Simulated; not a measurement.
# Sensitivity of a calculation on NbP (I4_1md, 4 atoms in the cell) to its settings

```yaml
crystal:
  lattice:
    - [-1.67710, 1.67710, 5.74757]
    - [1.67710, -1.67710, 5.74757]
    - [1.67710, 1.67710, -5.74757]
  atoms:
    - { symbol: Nb, position: [0.74988, 0.74988, 0.00000] }
    - { symbol: Nb, position: [0.49988, 0.99988, 0.50000] }
    - { symbol: P, position: [0.33275, 0.33275, 0.00000] }
    - { symbol: P, position: [0.08275, 0.58275, 0.50000] }
```

Base run A: LDA (PW92), PAW files made with PBE, self-consistent single point.

Its settings: basis.ecutwfc = 420 eV; kpoints.mp_grid.grid = 14 14 14; kpoints.mp_grid.shift = 0.5 0.5 0.5; hamiltonian.xc = lda; hamiltonian.pseudopotentials = {kind: paw} (the program's default PAW files); scf.occupations.method = cold; scf.occupations.width = 0.1 eV.

The starting cell comes from a database of computed structures (which also holds hypothetical and non-ambient phases and stackings), without a prior relaxation at this level. Its lattice was rescaled by a random factor within 2.5 % of one. Spin polarisation is off. In the base run, with a pressure of about -10 GPa the cell is away from its equilibrium volume at this level. The program's pressure includes its estimate of the finite-basis (Pulay) stress.

ΔF is the free energy per atom less that of run A. A dash stands where there is no value to compare (another energy zero or no entropy term, no result, no spin, no clean gap, or a mesh too coarse for one). Absolute energies have different zeros for different potentials, functionals, Hubbard and dispersion terms and are not compared across them.

Run A gave: pressure (GPa) -10.03; largest force (eV/Å) 0.014; k-points 240.

Runs:
- B: crystal.symmetry.detect: default → false
- C: scf.occupations.width: 0.1 eV → 0.5 eV
- D: kpoints.mp_grid.grid: 14 14 14 → 13 13 13
- E: magnetization.noncollinear: default → true; magnetization.spin_orbit: default → true [LDA (PW92) with spin-orbit coupling]
- F: scf.mixing.preconditioner: default (the program chose Kerker) → kerker; scf.mixing.q_tf: default → 0.2
- G: scf.mixing.algorithm: default (the program chose MSR1) → broyden; scf.mixing.ndim: default → 4
- H: scf.mixing.algorithm: default (the program chose MSR1) → anderson; scf.mixing.beta: default → 0.1

**Question.** What does run C change against A?

**Answer.** The free energy goes up by 15.8 meV/atom, the pressure goes from -10.03 to -10.29 GPa and the largest force stays at 0.014 eV/Å in size, but the forces on all atoms reverse their direction.

```tsv
run	ΔF (meV/atom)	pressure (GPa)	largest force (eV/Å)	k-points
A	0.00	-10.03	0.014	240
B	0.00	-10.03	0.014	1372
C	15.8	-10.29	0.014	240
D	0.17	-10.03	0.013	196
E	–	-10.03	0.013	240
F	0.00	-10.03	0.014	240
G	0.00	-10.03	0.014	240
H	0.00	-10.03	0.014	240
```

Keys are those of the program.
